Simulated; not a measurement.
Consider Si in the diamond structure (space group Fd-3m, No. 227; a = 5.4338 Å).

Perturbation: C takes the place of Si on all its sites, then cell and atoms are relaxed.

Levels (PAW): PBEsol (420 eV, spin-orbit coupling left out); HSE06+SOC (420 eV, noncollinear with spin-orbit coupling).

The geometry is relaxed with PBEsol.

| Property | Result |
|---|---|
| PBEsol valence-band top at Γ | 0.00, 0.00, 0.00 eV |
| PBEsol lowest conduction level above the VBM at special points | X 4.63 eV; K 5.56 eV; U 5.56 eV; Γ 5.57 eV |

**Question.** What does HSE06+SOC give at this geometry for the valence-band top at Γ and lowest conduction level above the VBM at special points?

**Answer.** The valence-band top at Γ (three highest Kramers pairs, from the VBM) becomes 0.00, 0.00, -0.01 eV (PBEsol: 0.00, 0.00, 0.00 eV); the lowest conduction level above the VBM at special points goes from X 4.63 eV; K 5.56 eV; U 5.56 eV; Γ 5.57 eV to X 5.94 eV; K 6.92 eV; U 6.92 eV; Γ 7.00 eV. The threefold valence maximum splits by Δso ≈ 14 meV.

Single points use the geometry relaxed with PBEsol. The hybrid gap comes from the SCF mesh plus the semilocal run's edge points and a few special points and is an upper bound. Differences between runs with and without spin-orbit coupling are approximate. The levels and masses belong to the bands next to the band gap. No phonon test of stability was made.
